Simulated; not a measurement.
We consider cubic perovskite CsHgCl₃, described by r²SCAN-D4 (PAW).

Input:

Input:
```yaml
crystal:
  lattice:
    - [5.2688111018, 0.0, 0.0]
    - [0.0, 5.2688111018, 0.0]
    - [0.0, 0.0, 5.2688111018]
  atoms:
    - { symbol: Cs, position: [0.0, 0.0, 0.0] }
    - { symbol: Hg, position: [0.5, 0.5, 0.5] }
    - { symbol: Cl, position: [0.5, 0.0, 0.5] }
    - { symbol: Cl, position: [0.0, 0.5, 0.5] }
    - { symbol: Cl, position: [0.5, 0.5, 0.0] }
basis:
  ecutwfc: 560
  ecutrho_ratio: 4
  xc_grid: 3
kpoints:
  mp_grid: { grid: [10, 10, 10] }
hamiltonian:
  xc: r2scan
  dispersion: d4
  pseudopotentials: { kind: paw }
scf:
  occupations: { method: fermi_dirac, width: 0.05 }
  convergence: { dr2_threshold: 0.0000000005 }
output:
  forces: true
  stress: true
  eigenvalues: true
```

Q: How many irreducible k-points, plane waves at Γ does the program set up, and what pressure does the run end with?

A: 56 irreducible k-points, 4385 plane waves at Γ; P = 0.76 GPa, so the cell is compressed on average and its volume would grow at this level.

The run printed, among other lines:

```
Crystal: 5 atoms, lattice volume = 146.264 Å³
Basis set: ecut = 560 eV, 4385 PW (Γ), exchange–correlation on 135×135×135 points (27 copies of the dense FFT grid, shifted against one another)
Bands: 30, of which v1, the nominal top of the filled ones, is band 25 counted from 1 (24 counted from 0)
Symmetry: 48 space group operations
Space group: Pm-3m (ITA 221), of the structure as read, at distance tolerance 5.3e-5 Å
k-points: 56 of 1000
Functional: x = r2scan, c = r2scan; τ floored in thin density (d = 2e-4 eV/Å³)
SCF iter   1: F=—  HF=-22771.760883 eV  |F-HF|=—  |Δ(HF+E_count)|=         —  Δρ=6.00e-3  dr2=2.86e-2  dr2_τ=4.16e-2
SCF iter   2: F=—  HF=-22771.786862 eV  |F-HF|=—  |Δ(HF+E_count)|=   2.60e-2  Δρ=3.13e-3  dr2=6.78e-3  dr2_τ=1.09e-3
  ...
SCF iter   7: F=—  HF=-22771.787105 eV  |F-HF|=—  |Δ(HF+E_count)|=   1.17e-9  Δρ=1.90e-6  dr2=7.51e-9  dr2_τ=4.51e-10
SCF iter   8: F=-22771.787105 eV  HF=-22771.787105 eV  |F-HF|=2.33e-10  |Δ(HF+E_count)|=   3.00e-9  Δρ=3.50e-7  dr2=1.48e-10  dr2_τ=2.25e-11
SCF 1 converged in 8 iterations: F = -22771.787105 eV  dr2 = 1.48e-10
SCF converged after 8 iterations
Free energy (F): -22771.787105 eV
Internal energy: -22771.785647 eV  (E = F + TS)
E sigma→0 (E₀):  -22771.786376 eV
Fermi energy:    4.427927 eV
--- Forces (eV/Å), atoms counted from 1 ---
  atom   1  Cs     0.00000000    -0.00000000    -0.00000000
  atom   2  Hg     0.00000000     0.00000000     0.00000000
  atom   3  Cl     0.00000000    -0.00000000    -0.00000000
  atom   4  Cl     0.00000000    -0.00000000     0.00000000
  atom   5  Cl     0.00000000     0.00000000    -0.00000000
--- Stress (GPa, compression-positive) ---
        0.762448       0.000000       0.000000
        0.000000       0.762448       0.000000
        0.000000       0.000000       0.762448
  P = ⅓ Tr σ = 0.7624 GPa (7.624 kbar)
```

The cell is one volume of an energy–volume scan, off the minimum.

The PAW data were made under PBE.

Note: the volume lies 9 % below that of the published cell.

The program is a first-principles code.
